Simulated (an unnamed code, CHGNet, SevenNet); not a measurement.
# GeS2 (I-42d, No. 122, 6 atoms in the cell; start mp-7582): properties by level of theory

```csv
level (code),lattice parameter a (Å),lattice parameter c (Å)
CHGNet 0.3.0,5.523,9.439
CHGNet-r²SCAN,5.596,9.324
SevenNet-0,5.768,9.045
PBE (unnamed code),5.802,9.098
PBEsol (unnamed code),5.596,8.996
r²SCAN (unnamed code),5.687,8.998
```

Caveats: the relaxation could not lower the start's symmetry, so the cell can be a saddle point above a distorted one (CHGNet 0.3.0, CHGNet-r²SCAN, SevenNet-0, PBE, PBEsol, r²SCAN). The unnamed code's density-functional and Hartree–Fock values are scalar-relativistic unless marked +SOC, with PAW data made under PBE.

A start named mp-… is a Materials Project structure, which need not be a measured phase.

The unnamed code is a program for electronic structure.
